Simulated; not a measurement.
Base system: Zr in the hcp (Mg type) structure (space group P6_3/mmc, No. 194; relaxed with 0.1 eV smearing).

```
Zr
1.0
    3.14377     0.00000     0.00000
   -1.57189     2.72259     0.00000
    0.00000     0.00000     5.09284
Zr
2
Direct
  0.66667   0.33333   0.75000
  0.33333   0.66667   0.25000
```

Cartesian axes are those of the cell as printed.

Level of theory: LDA, PAW, 420 eV (without spin-orbit coupling).

The change: tensor shear ε_xz = +1.14 % (engineering shear γ = 0.0228); the atoms relax in the strained cell.

Q: Predict the stress tensor and what it implies for the stiffness.

A: Stress of the strained cell less that of the base (GPa, compression positive):
```
    0.0     0.0    -0.4
    0.0     0.0     0.0
   -0.4     0.0     0.0
```

Then −Δσ/γ with γ = 2ε = 0.0228 gives relaxed-ion elastic constants: C55 ≈ 18 GPa.

Whether these cells are dynamically stable was not tested. The final runs are not spin-polarised.
